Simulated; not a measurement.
What uniaxial strain ε_zz = −0.60 % does to KTaO3

Consider KTaO3 in the cubic perovskite structure (space group Pm-3m, No. 221; a = 3.9520 Å). Axes: x, y, z lie along the cube axes.

The change: the cell is compressed by 0.60 % along z with no lateral relaxation; the atoms relax in the strained cell.

Method: DFT with LDA, PAW potentials and a 420 eV plane-wave cutoff, without spin-orbit coupling. Γ-centred 8×8×8 mesh, Fermi–Dirac width 0.05 eV.

| quantity | base | changed | shift |
|---|---|---|---|
| volume per atom | 12.34 Å³ | 12.27 Å³ | -0.07 Å³ |
| shortest interatomic distance | 1.976 Å | 1.964 Å | -0.012 Å |
| energy relative to the base (free energy F) | 0 meV/atom | +0.7 meV/atom | +0.7 meV/atom |
| pressure (mean of the normal stresses, compression positive) | -0.01 GPa | 1.34 GPa | +1.345 GPa |
| band gap | 2.13 eV | 2.13 eV | 0.00 eV |
| gap character | – | indirect, A → Γ | – |
| smallest direct gap | 2.73 eV | 2.72 eV | -0.004 eV |
| stress (xx, yy, zz, yz, xz, xy; compression positive) | – | (0.49, 0.49, 3.03, 0.00, 0.00, 0.00) GPa | – |

Spin-orbit coupling, missing from the scalar runs, can matter with Ta. Whether these cells are dynamically stable was not tested. Labels are those of the standard path for the cell's own space group.
